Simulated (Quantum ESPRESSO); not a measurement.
**Input and output of a self-consistent single point for Y (P6_3/mmc, 2 atoms in the cell) (Quantum ESPRESSO)**

Method of the run: PBEsol, PSlibrary ultrasoft (PBE) pseudopotentials (plane waves; Quantum ESPRESSO).

This input was run:

```fortran
&control
  calculation = 'scf',
  prefix = 'y',
  outdir = './tmp',
  pseudo_dir = './',
  tprnfor = .true.,
  tstress = .true.,
/
&system
  ibrav = 0,
  nat = 2,
  ntyp = 1,
  ecutwfc = 45,
  ecutrho = 315,
  occupations = 'smearing',
  smearing = 'gauss',
  degauss = 0.0073499,
  nspin = 2,
  starting_magnetization(1) = 0.091,
  input_dft = 'pbesol',
/
&electrons
  conv_thr = 1.0d-10,
  mixing_beta = 0.2,
/
ATOMIC_SPECIES
Y     88.9058  Y.pbe-spn-rrkjus_psl.1.0.0.UPF
ATOMIC_POSITIONS bohr
Y     0.0000000000    3.9980117621    2.7941655830
Y     3.4623797506    1.9990058810    8.3824967489
K_POINTS automatic
8 8 5  0 0 0
CELL_PARAMETERS angstrom
   3.6644249190     0.0000000000     0.0000000000
  -1.8322124595     3.1734850701     0.0000000000
   0.0000000000     0.0000000000     5.9144350000
```

Log, with long lists cut:

```
     file Y.pbe-spn-rrkjus_psl.1.0.0.UPF: wavefunction(s)  4S renormalized

     Message from routine setup:
     using ibrav=0 with symmetry is DISCOURAGED, use correct ibrav instead
     G-vector sticks info
     --------------------
     sticks:   dense  smooth     PW     G-vecs:    dense   smooth      PW
     Sum        1039     595    169                43881    18845    3027

     bravais-lattice index     =            0
     lattice parameter (alat)  =       6.9248  a.u.
     unit-cell volume          =     464.1434 (a.u.)^3
     number of atoms/cell      =            2
     number of atomic types    =            1
     number of electrons       =        22.00
     number of Kohn-Sham states=           15
     kinetic-energy cutoff     =      45.0000  Ry
     charge density cutoff     =     315.0000  Ry
     scf convergence threshold =      1.0E-10
     mixing beta               =       0.2000
     number of iterations used =            8  plain     mixing
     Exchange-correlation= PBESOL
                           (   1   4  10   8   0   0   0)

     crystal axes: (cart. coord. in units of alat)
               a(1) = (   1.000000   0.000000   0.000000 )
               a(2) = (  -0.500000   0.866025   0.000000 )
               a(3) = (   0.000000   0.000000   1.614015 )

     reciprocal axes: (cart. coord. in units 2 pi/alat)
               b(1) = (  1.000000  0.577350 -0.000000 )
               b(2) = (  0.000000  1.154701  0.000000 )
               b(3) = (  0.000000 -0.000000  0.619573 )

     ./Y.pbe-spn-rrkjus_psl.1.0.0.UPF
     Pseudo is Ultrasoft + core correction, Zval = 11.0
     Using radial grid of 1223 points,  6 beta functions with:
     Q(r) pseudized with 0 coefficients

     atomic species   valence    mass     pseudopotential
     Y                11.00    88.90580     Y ( 1.00)

     Starting magnetic structure
     atomic species   magnetization
     Y               0.091

     24 Sym. Ops., with inversion, found (12 have fractional translation)

   Cartesian axes

     site n.     atom                  positions (alat units)
         1        Y      tau(   1) = (   0.0000000   0.5773503   0.4035036  )
         2        Y      tau(   2) = (   0.5000000   0.2886751   1.2105109  )

     number of k points=    30  Gaussian smearing, width (Ry)=  0.0073
                       cart. coord. in units 2pi/alat
        k(    1) = (   0.0000000   0.0000000   0.0000000), wk =   0.0031250
        k(    2) = (   0.0000000   0.0000000   0.1239146), wk =   0.0062500
        k(    3) = (   0.0000000   0.0000000   0.2478292), wk =   0.0062500
   [... 27 lines left out ...]

     Dense  grid:    43881 G-vectors     FFT dimensions: (  40,  40,  64)

     Smooth grid:    18845 G-vectors     FFT dimensions: (  30,  30,  48)

     Initial potential from superposition of free atoms

     starting charge      21.9920, renormalised to      22.0000

     Self-consistent Calculation

     iteration #  1     ecut=    45.00 Ry     beta= 0.20
     Davidson diagonalization with overlap
     ethr =  1.00E-02,  avg # of iterations =  2.0

     Threshold (ethr) on eigenvalues was too large:
     Diagonalizing with lowered threshold

     Davidson diagonalization with overlap
     ethr =  8.86E-05,  avg # of iterations =  3.1

     total energy              =    -166.64329567 Ry
     estimated scf accuracy    <       0.02528411 Ry

     total magnetization       =     0.90 Bohr mag/cell
     absolute magnetization    =     0.90 Bohr mag/cell

     iteration #  2     ecut=    45.00 Ry     beta= 0.20
     Davidson diagonalization with overlap
     ethr =  1.15E-04,  avg # of iterations =  1.0

     total energy              =    -166.64864344 Ry
     estimated scf accuracy    <       0.01449137 Ry

     total magnetization       =     0.88 Bohr mag/cell
     absolute magnetization    =     0.88 Bohr mag/cell

     iteration #  3     ecut=    45.00 Ry     beta= 0.20
     Davidson diagonalization with overlap
     ethr =  6.59E-05,  avg # of iterations =  1.9

     total energy              =    -166.65166348 Ry
     estimated scf accuracy    <       0.00094507 Ry

     total magnetization       =     0.83 Bohr mag/cell
     absolute magnetization    =     0.83 Bohr mag/cell

   [... 9 blocks of this kind left out ...]

     iteration # 13     ecut=    45.00 Ry     beta= 0.20
     Davidson diagonalization with overlap
     ethr =  1.60E-11,  avg # of iterations =  3.9

     total energy              =    -166.65171868 Ry
     estimated scf accuracy    <       0.00000004 Ry

     total magnetization       =     0.79 Bohr mag/cell
     absolute magnetization    =     0.79 Bohr mag/cell

     iteration # 14     ecut=    45.00 Ry     beta= 0.20
     Davidson diagonalization with overlap
     ethr =  1.60E-11,  avg # of iterations =  4.4

     Magnetic moment per site  (integrated on atomic sphere of radius R)
     atom   1 (R=0.409)  charge=  9.5953  magn=  0.2396
     atom   2 (R=0.409)  charge=  9.5953  magn=  0.2396

     End of self-consistent calculation

 ------ SPIN UP ------------

          k = 0.0000 0.0000 0.0000 (  2345 PWs)   bands (ev):

   -33.7818 -33.7266 -14.0510 -13.6341 -13.6341 -13.5658 -13.5658 -13.5561
     4.1564   6.8808   9.3744  10.5345  10.5345  10.5815  11.0490

          k = 0.0000 0.0000 0.1239 (  2376 PWs)   bands (ev):

   -33.7765 -33.7319 -14.0059 -13.6276 -13.6276 -13.6057 -13.5724 -13.5724
     4.3933   6.6439   9.2689  10.3568  10.4519  10.4520  10.8874

   [... 28 blocks of this kind left out ...]

 ------ SPIN DOWN ----------

          k = 0.0000 0.0000 0.0000 (  2345 PWs)   bands (ev):

   -33.6890 -33.6348 -13.9421 -13.5199 -13.5199 -13.4573 -13.4529 -13.4529
     4.4760   7.2488   9.6467  10.7657  10.7658  10.8182  11.2913

          k = 0.0000 0.0000 0.1239 (  2376 PWs)   bands (ev):

   -33.6838 -33.6400 -13.8979 -13.5136 -13.5136 -13.5058 -13.4593 -13.4593
     4.7123   6.9963   9.5537  10.6100  10.6805  10.6806  11.1252

   [... 28 blocks of this kind left out ...]

     the Fermi energy is     8.9197 ev

!    total energy              =    -166.65171875 Ry
     estimated scf accuracy    <          9.0E-11 Ry
     smearing contrib. (-TS)   =      -0.00136234 Ry
     internal energy E=F+TS    =    -166.65035641 Ry

     The total energy is F=E-TS. E is the sum of the following terms:
     one-electron contribution =     -44.69609048 Ry
     hartree contribution      =      27.03002818 Ry
     xc contribution           =     -35.25128527 Ry
     ewald contribution        =    -113.73300883 Ry

     total magnetization       =     0.80 Bohr mag/cell
     absolute magnetization    =     0.80 Bohr mag/cell

     convergence has been achieved in  14 iterations

     Forces acting on atoms (cartesian axes, Ry/au):

     atom    1 type  1   force =     0.00000000   -0.00000000    0.00000000
     atom    2 type  1   force =     0.00000000    0.00000000    0.00000000

     Total force =     0.000000     Total SCF correction =     0.000000

          total   stress  (Ry/bohr**3)                   (kbar)     P=      -34.11
  -0.00019622   0.00000000   0.00000000          -28.87        0.00        0.00
   0.00000000  -0.00019622  -0.00000000            0.00      -28.87       -0.00
   0.00000000  -0.00000000  -0.00030313            0.00       -0.00      -44.59

   JOB DONE.
```

The run converged in 14 iterations.

The starting cell comes from a database of computed structures (which also holds hypothetical and non-ambient phases and stackings), without a prior relaxation at this level. Its lattice was rescaled by a random factor within 2.5 % of one. The run ended in a ferromagnetic state with 0.80 μB per cell, whereas real yttrium is a paramagnet without ordered moments. No non-magnetic run was made for comparison, so this state need not be the lowest, and the moment shouldn't be taken as a property of the metal. With a pressure of about -3 GPa the cell is away from its equilibrium volume at this level.

Cost on one core of a shared machine: roughly 90 s.
